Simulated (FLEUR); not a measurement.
```yaml
crystal:
  lattice:
    - [3.51621, 0.00000, 0.00000]
    - [0.00000, 3.51621, 0.00000]
    - [0.00000, 0.00000, 3.51621]
  atoms:
    - { symbol: Ca, position: [0.00000, 0.00000, 0.01422] }
    - { symbol: Pd, position: [0.50000, 0.50000, 0.50000] }
```

Method: LDA (Vosko-Wilk-Nusair), all-electron FLAPW (FLEUR), scalar-relativistic valence.

The set-up and first iterations of a FLEUR log for CaPd (P4mm, 2 atoms in the cell):

```
      Welcome to FLEUR        (www.flapw.de)
      MaX-Release 8.1          (www.max-centre.eu)

 ========== k-point set info ==========
 Selected k-point list: default-1
 k-point list type: mesh
 6 x 6 x 6
 Number of k points: 40

 ------------Calculation Setup---------------------------
           1           2           4           5           8          10          20          40
 Number of basis functions:          296
 Iteration:     1   Distance:       7.28580346 me/bohr^3
 Iteration:     2   Distance:       5.75874566 me/bohr^3
 Iteration:     3   Distance:       2.42948077 me/bohr^3
 Iteration:     4   Distance:       2.12358151 me/bohr^3
 Iteration:     5   Distance:       0.55191926 me/bohr^3
```

The run stops at a density distance of 0.00001 me/bohr^3 or after 100 iterations. Will it converge, and how will it end?

The run ended unconverged after 100 iterations. It gives no final result for the task that was set. The log goes on:

```
   [... 91 lines left out ...]
 Iteration:    97   Distance:       0.01223633 me/bohr^3
 Iteration:    98   Distance:       0.01143679 me/bohr^3
 Iteration:    99   Distance:       0.01568647 me/bohr^3
 Iteration:   100   Distance:       0.01164715 me/bohr^3
 Run finished successfully
 Stop message:
   all done

[file out, last iteration]
             iter=    100
[...]
          total density-effective poten   -9.3572199483E+03
          total charge density-energy d   -1.7397704531E+02
 Updated energy parameters for spin:           1
[...]
 fermi energy and band-weighting factors:

[...]
FERMIE:
          first approx. to ef    (T=0)  :   0.229269 htr   (energy of the highest occ. eigenvalue)
          number of occ. states  (T=0)  :        519
          first approx. to seigv (T=0)  : -13.414224 htr
          sum of weights of occ. states :  13.032407
          sum of semicore charge        :   0.000000 e
Tetrahedron method:
   fermi energy =   0.23823 dtot   26.00000 nelec   26.00000
          sum of valence eigenvalues=      -13.4257924730     sum of weights= 13.000000
          moment=    0.000000
 Direct bandgap for spin            1 :    3.0675154200726529E-002  Htr
   [... lines left out ...]
 ---->    free energy=                     -5721.1827422241 htr
   [... lines left out ...]
                       FX_TOT= 0.000000 FY_TOT= 0.000000 FZ_TOT=-0.001997
 TOTAL FORCE FOR ATOM TYPE=  2  X=  3.322   Y=  3.322   Z=  3.322
                       FX_TOT= 0.000000 FY_TOT= 0.000000 FZ_TOT= 0.001994
No new postions, force convergence required= 0.00001; max force distance= 0.00005
---->    distance of charge densities for spin  1                 it=  100:     0.011647 me/bohr**3
GENERALIZED ANDERSON MIXING: alpha=   0.05000 History-length=3
     ******* it=100  is completed********
```

The starting cell comes from a database of computed structures (which also holds hypothetical and non-ambient phases and stackings), without a prior relaxation at this level. Its lattice was rescaled by up to half a per cent. One atom was moved a little off its site on purpose. Values depend on the basis (sphere radii, cutoffs, local orbitals), which need not be converged.

The run was DFT, LDA (Vosko-Wilk-Nusair), all-electron FLAPW (FLEUR), scalar-relativistic valence. Main settings of its input:

```
setting                     value
--------------------  -----------
Kmax                   3.8 1/bohr
GmaxXC                13.3 1/bohr
xcFunctional                  vwn
jspins                          1
l_soc                           F
mode                        tetra
fermiSmearingEnergy    0.0001 Htr
mesh (inpgen div1-3)        6 6 6
inpgen gamma flag            true
Gmax                  13.3 1/bohr
numbands                        0
maxIterBroyd                   25
```
